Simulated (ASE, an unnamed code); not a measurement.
A thermal frame of CoSi2 (fluorite type), cell Co32Si64, with the crystal as the starting point [in the CHGNet run: it stayed crystalline; mean temperature 1470 K (target 1470 K); density 4.68 g/cm³, volume +6 % from the start crystal's], from MD with the machine-learned potential CHGNet 0.3.0 in ASE at 1470 K. DFT level: PBE (plane waves, PAW; the unnamed code).

* **plane-wave cutoff**: 420 eV
* **k-points**: one point, (1/4, 1/4, 1/4)
* **Fermi-Dirac width**: 0.127 eV
* **spin**: not polarised; no spin-orbit coupling

A check of the k-sampling: on the last frame of the same run a denser mesh moved the PBE forces by 0.031 eV/Å rms, the static pressure by 0.07 GPa and the free energy by 2 meV/atom. CHGNet's forces on these frames are only 0.71 times the DFT ones, so the atoms are displaced more than DFT's own dynamics would at this temperature.

```xyz
96
Lattice="10.9361 0.0000 0.0000 0.0000 10.9361 0.0000 0.0000 0.0000 10.9361" Properties=species:S:1:pos:R:3 pbc="T T T"
Co    -0.1543     0.0636     0.1316
Si     1.6016     4.2034     4.5377
Si     1.7193     1.5463     4.5844
Co    -0.0992     2.9800     3.1925
Si     0.6932     1.2694     1.8775
Si     0.7972     4.2539     1.6791
Co     2.4986     0.1878     2.9883
Si     3.9576     4.1017     1.6801
Si     3.9642     1.5424     1.4794
Co     2.6317     2.9968     0.6523
Si     4.1981     1.3258     4.4953
Si     3.9852     3.9061     4.1703
Co    -0.1245    -0.1200     5.6987
Si     1.3218     4.1113     9.7422
Si     1.1412     1.3734     9.7300
Co    -0.4568     2.9729     8.1877
Si     0.8732     1.2145     7.2010
Si     1.3178     4.2306     7.2749
Co     2.4551     0.0435     8.3996
Si     4.1362     4.4608     6.9479
Si     4.1364     1.0888     7.0663
Co     2.9608     2.8432     5.7740
Si     3.7842     1.5700     9.7796
Si     4.0616     4.1218     9.9681
Co    -0.1548     5.6832     0.0451
Si     1.0151     9.6355     4.2634
Si     1.1582     7.1010     3.9232
Co    -0.2164     8.3323     2.4357
Si     1.1854     7.0209     1.0125
Si     1.0885     9.6874     1.6905
Co     2.6348     5.6276     2.7661
Si     3.6489     9.8541     1.5044
Si     3.8069     6.5034     1.0133
Co     2.8059     8.3898     0.1886
Si     3.8039     7.1765     3.9535
Si     3.4678     9.7202     4.3216
Co    -0.2020     5.5360     5.5547
Si     1.0291     8.9860     9.4553
Si     1.2069     6.5821     9.5659
Co    -0.3831     8.3755     7.9911
Si     0.9069     7.0170     6.7897
Si     1.2766     9.4486     6.8021
Co     2.8803     5.1423     8.4245
Si     3.8546     9.3393     6.9455
Si     3.6110     6.7775     6.8508
Co     2.5121     8.2196     5.7356
Si     4.0493     6.6618     9.5659
Si     3.6569     9.7035     9.5862
Co     5.0378     0.0201     0.0778
Si     6.2833     3.8163     4.7660
Si     6.9042     1.4741     4.3939
Co     5.6828     2.5346     2.9459
Si     6.5187     1.3513     1.2693
Si     6.3670     4.1128     1.9345
Co     7.8160     0.1099     2.7539
Si     9.4915     4.4255     1.6091
Si     9.2373     1.4765     1.6260
Co     8.1487     2.7096     0.2823
Si     9.9339     1.4466     4.4576
Si     9.5734     4.4358     4.2389
Co     5.1993    -0.1227     5.5154
Si     6.9208     4.1320     9.7194
Si     6.3965     1.3695     9.8568
Co     5.0958     2.8380     8.4839
Si     6.5458     1.3172     6.8266
Si     6.5301     3.6707     7.0068
Co     8.0249     0.0016     8.2081
Si     9.5065     4.4354     7.0478
Si     9.4424     1.3869     6.8595
Co     7.9523     2.6794     5.6965
Si     9.3032     1.4307     9.6314
Si     9.4596     4.1015     9.9105
Co     5.6333     5.3721     0.0310
Si     7.0895     9.5649     4.2620
Si     6.4874     7.1283     3.8499
Co     5.0608     8.3204     2.7232
Si     6.4716     6.8920     1.3929
Si     6.3890     9.6424     1.3767
Co     8.1364     5.8096     3.0099
Si     9.3341     9.7447     0.9917
Si     9.2931     7.1335     1.4458
Co     7.8582     8.4811     0.0808
Si     9.4989     7.2625     4.0852
Si     9.3768     9.6806     3.6353
Co     5.2002     5.8845     5.2905
Si     6.8944     9.6198     9.4893
Si     6.6590     6.8043     9.5481
Co     5.1822     8.2116     8.4552
Si     6.7139     6.8452     6.8093
Si     6.5857     9.2627     7.1856
Co     7.9735     5.2262     8.2767
Si     9.0630     9.6666     6.4723
Si     9.2103     6.8549     6.8788
Co     7.9299     8.1774     5.5499
Si     9.3933     6.7965     9.1071
Si     9.4952     9.5600     9.5494
```

Forces from the machine-learned potential CHGNet 0.3.0 on some atoms (eV/Å):

```
atom              Fx Fy Fz
----  --------------------
Co1     0.509 0.758 -0.665
Co10  -2.978 -0.992 -2.642
Si15     0.102 0.433 0.344
Si24   -0.111 -0.464 0.572
Si29     0.603 0.347 1.470
Co34  -1.101 -1.128 -0.761
Co37     1.552 0.953 0.100
Co52   -2.632 -1.175 1.018
Si62   -0.703 -1.333 0.764
Co64   0.353 -0.561 -0.441
Si66     0.422 1.758 2.438
Si72  -0.195 -0.082 -0.260
Co73    -0.929 0.070 0.982
Si80   -0.584 -0.097 1.714
Co85   -0.133 -1.058 0.559
Si90   -0.034 1.027 -1.502
```

Task: Give the DFT forces on the same atoms (eV/Å), the static pressure (no kinetic part).

Result: 
| atom | Fx Fy Fz |
|---|---|
| Co1 | 0.434 0.929 -0.644 |
| Co10 | -3.134 -1.037 -3.024 |
| Si15 | -0.068 0.653 0.282 |
| Si24 | -0.264 -0.672 0.647 |
| Si29 | 0.451 0.609 2.818 |
| Co34 | -1.298 -1.590 -0.891 |
| Co37 | 1.849 1.608 1.015 |
| Co52 | -3.306 -1.388 1.428 |
| Si62 | -1.294 -1.831 0.854 |
| Co64 | 0.334 -1.020 -0.786 |
| Si66 | 0.881 2.776 2.676 |
| Si72 | -0.445 0.050 -0.636 |
| Co73 | -1.575 -0.154 1.514 |
| Si80 | -0.751 -0.526 2.335 |
| Co85 | -0.264 -1.188 0.868 |
| Si90 | 0.196 2.057 -2.215 |
static pressure (no kinetic part): 1.78 GPa
